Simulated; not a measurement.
## Cs2AgBiBr6, response to strain

Start from Cs₂AgBiBr₆ (space group Fm-3m, No. 225).

```
Cs2AgBiBr6
1.0
    0.00000     5.49816     5.49816
    5.49816     0.00000     5.49816
    5.49816     5.49816     0.00000
Bi Ag Cs Br
1 1 2 6
Cartesian
  0.00000   0.00000   0.00000
  5.49816   5.49816   5.49816
  2.74908   2.74908   2.74908
  8.24724   8.24724   8.24724
  5.49816   2.80903   5.49816
  8.18729   5.49816   5.49816
  5.49816   8.18729   5.49816
  2.80903   5.49816   5.49816
  5.49816   5.49816   2.80903
  5.49816   5.49816   8.18729
```

Strains are applied to the cell and any free atomic positions relax.

Computed with LDA, PAW, 420 eV (no spin-orbit coupling).

Notes on the quantities. energy relative to the base: free energy F.

```tsv
variant	energy relative to the base	pressure	volume per atom
base	0 meV/atom	-0.01 GPa	33.24 Å³
isotropic strain +0.75 %	+1.7 meV/atom	-0.71 GPa	34.00 Å³
isotropic strain +1.50 %	+6.6 meV/atom	___	34.76 Å³
isotropic strain +2.25 %	+14 meV/atom	___	35.54 Å³
isotropic strain +3.00 %	+24 meV/atom	-2.30 GPa	36.32 Å³
```

### Question
Complete the table.

### Answer

- isotropic strain +1.50 %, pressure: -1.32 GPa
- isotropic strain +2.25 %, pressure: -1.85 GPa

No phonon test of stability was made.
